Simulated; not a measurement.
Take ZnS in the zinc blende structure (space group F-43m, No. 216; a = 5.4435 Å) as the base. Axes: x, y, z lie along the cube axes.

(Cell as relaxed with PBE.)

Levels (PAW, earlier PAW set): PBE (420 eV, no spin-orbit coupling); PBEsol (420 eV, no SOC).

Each level relaxes its own structure.

| base | PBE | PBEsol |
|---|---|---|
| volume per atom | 20.16 Å³ | 19.22 Å³ |
| lattice parameter a | 5.443 Å | 5.357 Å |
| band gap | 2.01 eV | 2.08 eV |

It is then changed as follows: a pure shear with ε_xz = ε_zx = 0.0048, atoms relaxed at fixed cell.

```
quantity                               PBE  PBEsol
-----------------------------  -----------  ------
gap character                  direct at Γ     ___
shortest interatomic distance      2.355 Å     ___
```

Task: Predict the PBEsol column.

Result: 
- gap character, PBEsol: direct at Γ
- shortest interatomic distance, PBEsol: 2.318 Å

PBE's shortest interatomic distance lies 0.037 Å above PBEsol's (1.6 %); the two agree on the gap character. Neither level is exact; PBEsol is the comparison here, not a measurement.

The cells carry an imposed strain or load. Whether these cells are dynamically stable was not tested. k-point labels follow each cell's own Brillouin zone.
